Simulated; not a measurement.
Given:

```xyz
3
Lattice="2.0840 1.2032 7.1805 -2.0840 1.2032 7.1805 0.0000 -2.4064 7.1805" Properties=species:S:1:pos:R:3 pbc="T T T"
Pb     0.0000     0.0000     0.0000
I      0.0000     0.0000    16.4047
I      0.0000     0.0000     5.1369
```

Method: PBEsol+D3BJ with spin-orbit coupling, rigid bands (plane waves, PAW). Condition of this run: biaxial stress xx = yy = 2 GPa (compression positive) (the target of the relaxation). How the cell was made: cell and atoms relaxed with PBEsol+d3bj, then loaded as said.

### Question
What conductivity effective mass do dilute electrons have at 300 K?

### Answer
0.58 (x), 0.58 (y), 0.24 (z) mₑ.

### Question
What conductivity effective mass do dilute holes have at 300 K?

### Answer
0.37 (x), 0.37 (y), 0.26 (z) mₑ.

### Question
And the band gap?

### Answer
1.11 eV at this level; semilocal functionals usually fall short of the measured gap.

Rigid bands, one relaxation time for all states, no polarons. Geometry: cell and atoms relaxed with PBEsol+D3(BJ).

PBEsol with a dispersion correction tends to overbind, so the cell can be several per cent short, in bad cases over ten, which usually narrows a gap: PbI2 under load (space group R-3m).
